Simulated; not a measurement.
Take ZrS₂ in the CdI2 type structure (space group P-3m1, No. 164; a = 3.6743 Å, c = 5.8603 Å; layered, stacked along the Cartesian z axis) as the base.

The other end (x = 1) is TiS₂ in the CdI2 type structure (space group P-3m1, No. 164; layered, stacked along the Cartesian z axis): 19.27 Å³/atom, gap 0.13 eV.

The values are results of DFT with r2SCAN+rVV10, PAW potentials and a 500 eV plane-wave cutoff, spin-orbit coupling left out, not measurements.

Base values:

* **Band gap**: 1.17 eV
* **Volume per atom**: 22.84 Å³

One thing is altered: Ti replaces 25.0 % of the Zr, ordered in a cell of 12 atoms (starting symmetry P-3m1) and fully relaxed.

Tabulated Pauling electronegativity and covalent radius: Zr 1.33, 1.75 Å; Ti 1.54, 1.60 Å.

Starting cell:

```yaml
crystal:
  lattice:
    - [0.00000, 0.00000, -5.78296]
    - [-3.62581, -6.28009, 0.00000]
    - [-3.62581, 6.28009, 0.00000]
  atoms:
    - { symbol: Zr, position: [0.00000, 0.00000, 0.00000] }
    - { symbol: Zr, position: [0.00000, 0.00000, 0.50000] }
    - { symbol: Ti, position: [0.00000, 0.50000, 0.50000] }
    - { symbol: Zr, position: [0.00000, 0.50000, 0.00000] }
    - { symbol: S, position: [0.75385, 0.83333, 0.16667] }
    - { symbol: S, position: [0.75385, 0.83333, 0.66667] }
    - { symbol: S, position: [0.75385, 0.33333, 0.66667] }
    - { symbol: S, position: [0.75385, 0.33333, 0.16667] }
    - { symbol: S, position: [0.24615, 0.66667, 0.83333] }
    - { symbol: S, position: [0.24615, 0.66667, 0.33333] }
    - { symbol: S, position: [0.24615, 0.16667, 0.33333] }
    - { symbol: S, position: [0.24615, 0.16667, 0.83333] }
```

Problem. How does this affect the band gap, mixing energy, mean first-shell distances, gap character and volume per atom?

Solution. The band gap falls by 0.44 eV, from 1.17 eV to 0.73 eV; the mixing energy comes out as +0.02 eV/atom (to 0.01 eV only: unlike meshes or grids); the mean first-shell distances comes out as Zr–S 2.556 Å (end compound 2.565 Å), Ti–S 2.456 Å (end compound 2.419 Å); the gap character (in this cell's own zone, which can be folded) is indirect, K–Γ (75 % along) → A; the volume per atom decreases by 0.90 Å³ to 21.94 Å³.

These are small ordered cells, not random alloys; other orderings at the same x differ. Stability against distortions was not tested. The final runs are not spin-polarised. The zero or small gap of TiS2 can change with the level of theory.
